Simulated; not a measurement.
Cell and atoms of amorphous Nb₁₆O₄₀H₂:

```
CELL_PARAMETERS angstrom
      9.57610     0.00000     0.00000
      0.00000     9.57610     0.00000
      0.00000     0.00000     9.57610
ATOMIC_POSITIONS crystal
  Nb 0.87499 0.05255 0.79573
  Nb 0.15398 0.56653 0.68192
  Nb 0.38174 0.51107 0.45828
  Nb 0.16041 0.18688 0.61873
  Nb 0.31980 0.15878 0.96603
  Nb 0.22628 0.52369 0.00521
  Nb 0.53548 0.41299 0.79962
  Nb 0.80582 0.15312 0.44413
  Nb 0.78761 0.52769 0.55461
  Nb 0.62316 0.81303 0.37107
  Nb 0.77766 0.79670 0.99917
  Nb 0.83807 0.42105 0.94310
  Nb 0.43209 0.14377 0.34445
  Nb 0.01589 0.98648 0.17078
  Nb 0.06181 0.68726 0.30243
  Nb 0.40652 0.78561 0.86186
  O  0.90371 0.61910 0.37144
  O  0.19527 0.19446 0.82484
  O  0.48185 0.64441 0.36266
  O  0.52508 0.45970 0.59463
  O  0.79109 0.36725 0.44342
  O  0.37381 0.34254 0.35852
  O  0.87440 0.99001 0.01495
  O  0.10621 0.88475 0.32325
  O  0.92113 0.11964 0.27792
  O  0.29109 0.11027 0.49922
  O  0.13768 0.54713 0.17922
  O  0.88544 0.23937 0.88151
  O  0.84602 0.62748 0.94310
  O  0.64259 0.41283 0.97393
  O  0.41290 0.12230 0.15761
  O  0.03942 0.02072 0.70705
  O  0.47751 0.93925 0.37962
  O  0.29396 0.71151 0.01655
  O  0.38174 0.97268 0.90831
  O  0.88000 0.39955 0.13087
  O  0.19907 0.61046 0.45707
  O  0.47558 0.23431 0.82560
  O  0.21219 0.73243 0.75153
  O  0.68515 0.80278 0.18451
  O  0.45754 0.81108 0.66698
  O  0.96519 0.78271 0.13369
  O  0.15680 0.07373 0.07539
  O  0.31403 0.35097 0.03847
  O  0.38689 0.53722 0.83958
  O  0.96299 0.57422 0.62850
  O  0.61837 0.18344 0.37147
  O  0.78045 0.88014 0.80989
  O  0.58330 0.74882 0.93392
  O  0.22850 0.37928 0.62132
  O  0.69395 0.69497 0.52462
  O  0.74095 0.44924 0.74086
  O  0.77432 0.12974 0.64244
  O  0.75489 0.95582 0.42793
  O  0.00554 0.21365 0.51443
  O  0.07730 0.48825 0.87776
  H  0.38877 0.84077 0.59826
  H  0.86257 0.41049 0.23087
```

Methods: PBE, scalar-relativistic without spin-orbit coupling; r2SCAN, scalar-relativistic without spin-orbit coupling; HSE06, scalar-relativistic without spin-orbit coupling. Neutral PBE cell, for pressure and energy at the geometry relaxed on the zone centre: sampling: a 2×2×2 Γ-centred mesh; Fermi-Dirac width 0.02 eV; no spin polarisation. The usual formal charges leave 2 electrons over, so the level spacing at the Fermi energy parts defect or band states and needn't be the band gap. Exact exchange is cut at the faces of this 10 Å cell, which leaves hybrid gaps a finite-size error.

Preparation: random packing, a CHGNet melt and quench, and a DFT relaxation. O atoms were pushed apart under 1.9 Å during the dynamics, to hinder bonds among them. The hot cell started wider than the set density and was brought back towards it in steps. It is the lowest in DFT energy of 2 quenches. It is a model cell: composition and starting density were chosen by hand, and all elements were melted together. No dispersion term was used. Its density started from a set value of 4.25 and ended at 4.02 g/cm³. The simulated quench (nominally 350 K/ps over its main leg) is rapid and tends to freeze in more defects than a deposited or slowly cooled glass has. A cell of this size samples the disorder only roughly. The volume was free in the relaxation, at fixed shape.

Give the pressure, the energy against reference phases and the spacing of the highest filled and lowest empty levels.


```json
{
 "Pressure on a 2×2×2 Γ-centred mesh": "0.10 GPa",
 "Largest force and stress component on that mesh (the relaxation ran on the zone centre alone)": "0.35 eV/Å and 0.9 GPa",
 "Energy relative to Nb2O5 (C2/m) + H2 gas (lowest mix at this level among the phases computed, not always the ambient ones)": "0.103 eV/atom",
 "Level spacing at the Fermi energy on a 2×2×2 Γ-centred mesh (PBE)": "0.09 eV",
 "Level spacing at the Fermi energy at the zone centre (PBE)": "0.53 eV",
 "Level spacing at the Fermi energy at the zone centre (r2SCAN)": "0.56 eV",
 "Level spacing at the Fermi energy at the zone centre (HSE06, in a state with small opposed moments: net 0, absolute 0.59 μB per cell; filled levels were still moving at the end and stability wasn't checked)": "0.81 eV",
 "Distance between the nearest levels spread over more than a fifth of the atoms or a third of the atoms of their main element (six at least) (PBE, zone centre)": "0.53 eV"
}
```

At PBE and the zone centre, how localised are the states just below and above the Fermi level (participation number: the atoms over which a state spreads)?

The highest filled state is spread over 12.5 atoms' worth, largest on Nb2, with weights by element (charge in smoothed Voronoi cells) Nb 0.69, O 0.31, H 0.00. The lowest empty state is spread over 21.0 atoms' worth, largest on Nb5, with weights by element (charge in smoothed Voronoi cells) Nb 0.70, O 0.30, H 0.00.

The PBE spacing falls from 0.53 eV at the zone centre to 0.09 eV on the 2×2×2 mesh, so it is a value of this cell and mesh.

Cut-offs for bonds: Nb-Nb 3.12 Å, Nb-O 2.68 Å, Nb-H 2.15 Å, O-O 1.58 Å, O-H 1.16 Å, H-H 0.90 Å. Two cations that share two anions don't count as bonded, nor two that share one unless they lie closer than Nb-Nb 3.04 Å.

Added carriers, by PBE, scalar-relativistic without spin-orbit coupling on the zone centre alone. Charged cells keep the cell fixed and stand in a uniform background, with no image correction, at a width of 0.01 eV; where the count is odd the moment is locked at 1 μB, unless the neutral cell bore moments. Each starts from the undistorted neutral geometry alone. PBE's self-interaction favours spread-out carriers, so it can miss traps that a hybrid finds.

What happens at PBE when the cell takes an extra electron and the atoms relax?

Relaxation lowers the charged cell by 0.10 eV. The largest moves are O34 0.11 Å, Nb2 0.09 Å, O27 0.08 Å, O35 0.08 Å. The level that holds the added charge spreads over 16.9 atoms' worth, most on Nb5 (weight 0.17): a partly localised carrier. No bond crosses its cut-off with a change of over 0.15 Å (metal-metal contacts aside). Made neutral again at that geometry, the cell lies +0.10 eV from the neutral start (a closed shell was imposed there, with levels 0.41 eV apart, so this is an upper bound).

What happens at PBE when the cell takes a hole and the atoms relax?

Relaxation lowers the charged cell by 0.17 eV. The largest moves are Nb12 0.18 Å, O56 0.18 Å, O30 0.14 Å, O27 0.12 Å. The level that was emptied spreads over 22.6 atoms' worth, most on Nb2 (weight 0.10): a carrier spread over the cell. Bonds broken: Nb12-O56. Made neutral again at that geometry, the cell lies +0.12 eV from the neutral start (a closed shell was imposed there, with levels 0.30 eV apart, so this is an upper bound).

A PBE run started with 1 μB on atoms that lack a bond or may hold spare charge lost its moments; other starts weren't tried.
